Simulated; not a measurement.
# MD summary: WSe₂ near 880 K

System: WSe2 (2H layers), cell W32Se64, with the crystal as the starting point [in the run: it stayed crystalline; mean temperature 879 K (target 880 K); density 9.22 g/cm³, volume +2 % from the start crystal's].

Method: PBE + D3(BJ), large-core Se (plane waves, PAW).

```yaml
number_of_atoms: 96
time_step: 3.0 fs; target pressure 0 GPa
sampled_time: 2.6 ps (NVE); in preparation the cell's angles were held
plane_wave_cutoff: 420 eV
k-points: Γ only
Fermi-Dirac width: 0.076 eV
spin: not polarised; no spin-orbit coupling
```

```yaml
mean_temperature: 879 ± 2 K
mean_pressure: 0.11 ± 0.02 GPa
volume_per_atom: 20.5 Å³
density: 9.22 g/cm³
first peak of g(Se-Se): 3.31 Å, height 4.4
first peak of g(Se-W): 2.54 Å, height 10.1
first minimum of g(Se-W): near 3.3 Å (within a stretch where g is nil)
first peak of g(W-W): 3.29 Å, height 9.3
coordination of Se (bonds up to Se-W 3.34 Å): 3.00 (3-fold 100 %)
coordination of W (bonds up to Se-W 3.34 Å): 6.00 (6-fold 100 %)
W-Se-W angle: mean 81°, spread 4°, most frequent near 80°
Se-W-Se angle: mean 103°, spread 27°, most frequent near 82°
state: no diffusion is seen within 2.6 ps, and the crystal keeps its order
mean vibrational (phonon) frequency: 5.6 THz
list of vibrational (phonon) peaks (above a quarter of the tallest; of peaks within two resolution widths the taller alone): 3.0, 6.2 THz (resolution 0.8 THz)
Kohn-Sham gap at the supercell's Γ point, along the run: mean 0.81 eV, spread 0.05, from 0.66 to 0.92 eV
```

Preparation at the same level, by Langevin dynamics: warm 0.12 ps, from 1760 K down to 880 K; settle 0.65 ps at 880 K, volume free; hold 0.18 ps at 880 K. A crystal that survives a few picoseconds in a small periodic cell needn't be the stable phase at this temperature. On the run's last frame a denser k-mesh moved the forces by 0.036 eV/Å rms, the static pressure by -0.39 GPa and the free energy by -20 meV/atom, which is about how far such values are converged. Warnings of the run: datasets by core, stress scf threshold loose, symmetry auto disabled.

The run lasts picoseconds, in a cell of about a nanometre.
